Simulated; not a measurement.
Results of BLYP (PAW) for wurtzite ZnTe (metastable phase).

Settings: plane-wave cutoff 520 eV, 12×12×6 k mesh (along the axes of the cell as run), Fermi–Dirac smearing 0.01 eV, scalar-relativistic PAW data made under PBE.

On both sides of the equilibrium volume: at 30.895 Å³/atom the pressure is 0.75 GPa and the direct gap at Γ 0.782 eV; at 32.156 Å³/atom they are -0.68 GPa and 0.605 eV. The fitted bulk modulus is 35.5 GPa.

Work out the volume deformation potential of this gap and its pressure coefficient, in two ways.

a_V = dE_g/d ln V = (0.605 − 0.782)/ln(32.156/30.895) = -4.42 eV. Since dP = −B d ln V, dE_g/dP = −a_V/B = 125 meV/GPa. Straight from the pressures: (0.782 − 0.605)/(0.75 − (-0.68)) = 124 meV/GPa. At this level and over this range the gap at Γ widens under pressure.

Spin–orbit coupling is not included; with these elements it can move the gap by several tenths of an eV or more.

Note: the cell is over a tenth larger than the published one: the level's own overestimate first of all, though another phase or state, or a fault of the published cell, is possible; the bulk modulus comes from volumes at which shape and atoms were relaxed.

The program is a code for electronic structure.
